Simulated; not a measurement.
Starting geometry of a relaxation of a model of amorphous Al40La4Ni6, as a machine-learned potential (CHGNet) left it. It is a model cell: composition and starting density were chosen by hand, and all elements were melted together.

```yaml
crystal:
  lattice:
    - [9.59437, 0.00000, 0.00000]
    - [0.00000, 9.59437, 0.00000]
    - [0.00000, 0.00000, 9.59437]
  atoms:
    - { symbol: Al, position: [0.13292, 0.35667, 0.21748] }
    - { symbol: Al, position: [0.67072, 0.66033, 0.44964] }
    - { symbol: Al, position: [0.86002, 0.73009, 0.24884] }
    - { symbol: Al, position: [0.06612, 0.82766, 0.01052] }
    - { symbol: Al, position: [0.13873, 0.61887, 0.57068] }
    - { symbol: Al, position: [0.64182, 0.88516, 0.63239] }
    - { symbol: Al, position: [0.82268, 0.29660, 0.65541] }
    - { symbol: Al, position: [0.27861, 0.04890, 0.06283] }
    - { symbol: Al, position: [0.67100, 0.37632, 0.35128] }
    - { symbol: Al, position: [0.56875, 0.65308, 0.82953] }
    - { symbol: Al, position: [0.35798, 0.73703, 0.08032] }
    - { symbol: Al, position: [0.05084, 0.99541, 0.23430] }
    - { symbol: Al, position: [0.31068, 0.29586, 0.65120] }
    - { symbol: Al, position: [0.85428, 0.42233, 0.14930] }
    - { symbol: Al, position: [0.07279, 0.12904, 0.62368] }
    - { symbol: Al, position: [0.37628, 0.02395, 0.59916] }
    - { symbol: Al, position: [0.07326, 0.52384, 0.99774] }
    - { symbol: Al, position: [0.79988, 0.96964, 0.37813] }
    - { symbol: Al, position: [0.28243, 0.31500, 0.92997] }
    - { symbol: Al, position: [0.24451, 0.15952, 0.37941] }
    - { symbol: Al, position: [0.61419, 0.16076, 0.51469] }
    - { symbol: Al, position: [0.72139, 0.41459, 0.90219] }
    - { symbol: Al, position: [0.82419, 0.66500, 0.97964] }
    - { symbol: Al, position: [0.84305, 0.90337, 0.83249] }
    - { symbol: Al, position: [0.61805, 0.85027, 0.02710] }
    - { symbol: Al, position: [0.92537, 0.21951, 0.38490] }
    - { symbol: Al, position: [0.92728, 0.50755, 0.41603] }
    - { symbol: Al, position: [0.14484, 0.87904, 0.73708] }
    - { symbol: Al, position: [0.28695, 0.59279, 0.82829] }
    - { symbol: Al, position: [0.56766, 0.42699, 0.64961] }
    - { symbol: Al, position: [0.93097, 0.81486, 0.56763] }
    - { symbol: Al, position: [0.39822, 0.88412, 0.85173] }
    - { symbol: Al, position: [0.81352, 0.58843, 0.68881] }
    - { symbol: Al, position: [0.13938, 0.66284, 0.24272] }
    - { symbol: Al, position: [0.05964, 0.41818, 0.73706] }
    - { symbol: Al, position: [0.71485, 0.14758, 0.17235] }
    - { symbol: Al, position: [0.19213, 0.86429, 0.44175] }
    - { symbol: Al, position: [0.57193, 0.54161, 0.11637] }
    - { symbol: Al, position: [0.44534, 0.26728, 0.16663] }
    - { symbol: Al, position: [0.40592, 0.73755, 0.60159] }
    - { symbol: La, position: [0.38004, 0.50208, 0.39333] }
    - { symbol: La, position: [0.48827, 0.92451, 0.30845] }
    - { symbol: La, position: [0.97549, 0.17792, 0.95361] }
    - { symbol: La, position: [0.57629, 0.14388, 0.86062] }
    - { symbol: Ni, position: [0.01950, 0.67725, 0.79930] }
    - { symbol: Ni, position: [0.83668, 0.92903, 0.10190] }
    - { symbol: Ni, position: [0.30934, 0.49559, 0.09189] }
    - { symbol: Ni, position: [0.25486, 0.09472, 0.81053] }
    - { symbol: Ni, position: [0.11015, 0.35398, 0.49335] }
    - { symbol: Ni, position: [0.82990, 0.05124, 0.61835] }
```

Computed with PBE, scalar-relativistic without spin-orbit coupling (plane waves to 420 eV, PAW). Sampling: one k-point at (1/4, 1/4, 1/4); Fermi-Dirac width 0.1 eV; no spin polarisation. One k-point is coarse where levels lie close to the Fermi energy, as here: forces can move by some tenths of an eV/Å on a denser mesh. The cell may change its volume, not its shape.

Cut-offs for bonds: Al-Al 3.00 Å, Al-La 3.61 Å, Al-Ni 2.86 Å, La-La 4.55 Å, La-Ni 3.64 Å, Ni-Ni 2.73 Å.

Task: What does the relaxation do?

Result: The energy falls by 16 meV/atom in 11 steps, and the largest force component goes from 0.50 to 0.022 eV/Å. The calculation finished and met its thresholds. The volume changes by +1.3 %, to 894.5 Å³ (the energy change holds a step of up to some meV/atom where a fresh plane-wave basis is taken at the new cell). Stress components of up to 1.7 GPa stay. Mean coordination at one set of cut-offs (metal atoms count anions alone where O, N, F or Cl are present): Al 9.22 to 8.93, La 15.25 to 16.00, Ni 9.00 to 9.17.

Task: Which 6 atoms move most, and how (Å, apart from the cell's own change and a common shift)?

Result: 
```json
[
 {"atom": "Al3", "dx": "-0.53", "dy": "-0.11", "dz": "-0.01"},
 {"atom": "Al34", "dx": "-0.42", "dy": "-0.31", "dz": "-0.15"},
 {"atom": "Al11", "dx": "-0.36", "dy": "0.20", "dz": "0.35"},
 {"atom": "Al20", "dx": "0.43", "dy": "0.16", "dz": "-0.02"},
 {"atom": "Al37", "dx": "0.14", "dy": "-0.23", "dz": "-0.30"},
 {"atom": "Al29", "dx": "-0.08", "dy": "0.29", "dz": "0.22"}
]
```
